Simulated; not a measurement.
## InSb: response to strain

The parent structure is InSb in the zinc blende structure (space group F-43m, No. 216; a = 6.450 Å). Axes: x, y, z lie along the cube axes.

Strains are applied to the cell and any free atomic positions relax.

Calculations: DFT with LDA, PAW potentials and a 420 eV plane-wave cutoff, scalar-relativistic without spin-orbit coupling.

Candidates:
(a) tensor shear ε_xy = +0.57 %
(b) tensor shear ε_xy = +1.71 %
(c) tensor shear ε_xy = +1.43 %

Notes on the quantities. energy relative to the base: free energy F.

### Question
Order them by energy relative to the base, lowest first.

### Answer
(a) tensor shear ε_xy = +0.57 % (+0.4 meV/atom), (c) tensor shear ε_xy = +1.43 % (+2.5 meV/atom), (b) tensor shear ε_xy = +1.71 % (+3.6 meV/atom)

Stability against distortions was not tested. The final runs are not spin-polarised.
